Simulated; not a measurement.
The complex Al vacancy + Cu on the Al site in fcc Al (the Al site; Al 2.86 Å away) and its isolated parts, neutral cells.

Level of theory: PBE, PAW (plane waves to 420 eV). Set-up: 108-site cell; 4×4×4 shifted k-points; no Hubbard U; energies good to tenths of an eV; the relaxation kept the symmetry of the starting site.

```csv
defect,charge,"E_f, elements as references (eV)"
Al vacancy,0,0.58
Cu on the Al site,0,-0.19
```

Q: Is the complex bound, and by how much?

A: The complex has E_f = 0.36 eV: 0.58 + -0.19 − (0.36) = 0.03 eV, within the error of this cell, so no clear binding.
